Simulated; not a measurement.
A junction of AgCl and AgBr (rock salt type) with the (001) plane, the lattice of AgBr, plain interfaces has a valence offset of -0.14 eV and a conduction offset of -0.33 eV (AgBr less AgCl; cell of 6/6 layers).

Plane-wave PAW runs of the program at 420 eV without spin–orbit coupling: superlattices relaxed at PBE give the line-up of the potential, and HSE06 the edges of the strained bulks, on coarser meshes and at the points of PBE's edges. Conduction edges are the lowest valleys, and lattices are PBE's, which mostly lie over measured ones. Materials are held in the type named, stable or not, and perovskites are cubic and untilted by symmetry.

The pair is picked from cases where an offset moves by 0.05 eV or more; larger jumps than 0.2 eV per 1 % of strain, or 0.6 eV, are left out as doubtful line-ups.

### Question
How do they change on going to the lattice of AgCl, all else kept?

### Answer
The valence offset moves by +0.59 eV to +0.45 eV, and the conduction offset moves by +0.09 eV to -0.24 eV; the alignment goes from staggered or broken to straddling.
